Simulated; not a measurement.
All values below come from PBE (plane waves to 420 eV, PAW).

Electrostatic potential energy of an electron, averaged over planes parallel to the surface, in eV from the Fermi level, for the (110) surface of germanium (in the relaxation like top atoms buckled by 0.8 Å), Si on one of 2 atoms under the surface, no caps (bottom of the slab: built like the top, H on every dangling bond, free):

(z (Å), V (eV)): (3.89, 4.34); (4.17, 4.34); (4.44, 4.34); (4.72, 4.34); (5.00, 4.34); (5.28, 4.34); (5.56, 4.34); (5.83, 4.34); (6.11, 4.33); (6.39, 4.33); (6.67, 4.31); (6.94, 4.28); (7.22, 4.20); (7.50, 4.01); (7.78, 3.57); (8.06, 2.31); (8.33, 0.94); (8.61, 0.77); (8.89, -1.33); (9.17, -4.23); (9.44, -6.17); (9.72, -6.26); (10.00, -4.54); (10.28, -2.00); (10.56, -0.32); (10.83, -1.59); (11.11, -4.17); (11.39, -6.14); (11.67, -6.48); (11.94, -4.95); (12.22, -2.41); (12.50, -0.26); (12.78, -0.78); (13.06, -3.32); (13.33, -5.61); (13.61, -6.55); (13.89, -5.55); (14.17, -3.22); (14.44, -0.70); (14.72, -0.25); (15.00, -2.43); (15.28, -4.95); (15.56, -6.43); (15.83, -6.03); (16.11, -4.01); (16.39, -1.35); (16.67, 0.06); (16.94, -1.37); (17.22, -4.02); (17.50, -6.01); (17.78, -6.37); (18.06, -4.87); (18.33, -2.37); (18.61, -0.29); (18.89, -0.85); (19.17, -3.57); (19.44, -6.32); (19.72, -7.41); (20.00, -6.35); (20.28, -4.21); (20.56, -2.71); (20.83, -2.73); (21.11, -3.61); (21.39, -4.30); (21.67, -4.03); (21.94, -2.70); (22.22, -0.95); (22.50, 0.95); (22.78, 2.73); (23.06, 3.69); (23.33, 4.15); (23.61, 4.37); (23.89, 4.47); (24.17, 4.53); (24.44, 4.55); (24.72, 4.56); (25.00, 4.57); (25.28, 4.57); (25.56, 4.57); (25.83, 4.57); (26.11, 4.57)

Set-up: 16 atoms, 13.5 Å thick at the start with caps and adatoms (thin: gaps and levels are the slab's own); mesh 7x5x1; 0.025 eV smearing; dipole correction on; 2 atoms held, the rest relaxed; start symmetry kept, larger cells not searched; no spin (no spin-polarised run to compare, though such a face may carry moments), no spin-orbit, no U. The slab shows no gap on its mesh. In PBE it is, or lies within 0.01 eV a 1x1 cell of, the lowest of the 3 structures of its composition computed so far; subsurface sites and larger cells were not tried.

The vacuum level lies 4.57 eV above the Fermi level over the top face and 4.34 eV above it under the bottom face.
